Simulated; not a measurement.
Consider Na2S in the anti-fluorite structure (space group Fm-3m, No. 225; a = 6.568 Å). Axes: x, y, z lie along the cube axes.

Computed with Kohn–Sham DFT with the PBE functional, run with PAW and 420 eV plane waves, spin-orbit coupling left out.

Base values:

| Quantity | Result |
|---|---|
| Gap character | direct at Γ |
| Band gap | 2.45 eV |
| Volume per atom | 23.61 Å³ |

The change: biaxial strain −1.50 %, plane normal [001], relaxed out of plane (Cartesian); in-plane vectors clamped, the third vector and the atoms free.

Q: How does this affect the gap character?

A: The gap character is still direct at Γ.

Q: Predict the new band gap.

A: The band gap increases by 0.05 eV, from 2.45 eV to 2.50 eV.

Q: Predict the new in-plane stress.

A: The mean in-plane stress (compression positive) amounts to +0.9 GPa.

Q: What happens to the volume per atom?

A: The volume per atom decreases by 0.50 Å³ to 23.11 Å³.

No phonon test of stability was made. k-point labels follow each cell's own Brillouin zone.
